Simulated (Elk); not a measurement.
**Sensitivity of a calculation on Mg2Ge (Fm-3m, 3 atoms in the cell) to its settings**

```
CELL_PARAMETERS angstrom
      0.00000     3.16041     3.16041
      3.16041     0.00000     3.16041
      3.16041     3.16041     0.00000
ATOMIC_POSITIONS crystal
  Mg 0.75000 0.75000 0.75000
  Mg 0.25000 0.25000 0.25000
  Ge 0.00000 0.00000 0.00000
```

Base run A: PBEsol, all-electron FP-LAPW, Elk's shipped species files, APW+lo basis with extra local orbitals run with Elk 10.2.4, self-consistent single point.

Its settings: xctype = 22; rgkmax = 7.5; stype = 1; swidth = 0.00499791 Ha; ngridk = 7 7 7; vkloff = 0.5 0.5 0.5; gmaxvr = 14 1/bohr; nxlo = 2; lorbcnd = true; lmaxi = 3; maxscl = 100.

The starting cell comes from a database of computed structures (which also holds hypothetical and non-ambient phases and stackings), without a prior relaxation at this level. Its lattice was rescaled by a random factor within 2.5 % of one. Values depend on the basis (sphere radii, cutoffs, local orbitals), which need not be converged. The shifted mesh does not hold Γ, so a gap read on it misses any band edge there.

ΔE is the total energy (no entropy term) per atom less that of run A. A dash stands where there is no value to compare (another energy zero or no entropy term, no result, no spin, no clean gap, or a mesh too coarse for one). Absolute energies have different zeros for different potentials, functionals, Hubbard and dispersion terms and are not compared across them.

Runs:
- B: xctype: 22 → 20; ngridk: 7 7 7 → 6 6 6 [PBE]
- C: lattice scaled by 1.03; rgkmax: 7.5 → 5.81
- D: spinorb: default → true; nempty: default → 10 per atom [PBEsol, spin-orbit coupling in second variation]
- E: gmaxvr: 14 1/bohr → 9.4 1/bohr
- F: epspot: default → 3.7e-10 Ha; epsengy: default → 3.7e-08 Ha
- G: isgkmax: default → 1
- H: stype: 1 → 2
- I: mixtype: default → 0; beta0: default → 0.02
- J: mixtype: default → 1

| run | ΔE (meV/atom) | gap on the mesh (eV) | k-points | basis size | ending |
|---|---|---|---|---|---|
| A | 0.00 | 0.272 | 44 | 490 | converged |
| B | – | 0.380 | 28 | 489 | converged |
| C | 196.4 | 0.308 | 44 | 358 | converged |
| D | – | – | 44 | 490 | converged |
| E | 0.15 | 0.272 | 44 | 490 | converged |
| F | – | – | 44 | 490 | not converged |
| G | -5.5 | 0.272 | 44 | 514 | converged |
| H | 0.09 | – | 44 | 490 | converged |
| I | – | – | 44 | 490 | not converged |
| J | -0.01 | 0.272 | 44 | 490 | converged |

Run G against A: The total energy goes down by 5.5 meV/atom and the gap on the mesh stays at 0.272 eV.

Run E against A: The total energy stays essentially unchanged (within 1 meV/atom) and the gap on the mesh stays at 0.272 eV.

Run B against A: The gap on the mesh goes from 0.272 to 0.380 eV. The functional and the mesh both change here, and the two shifted meshes hold different k-points near the band edges, so this is not the effect of the functional alone.
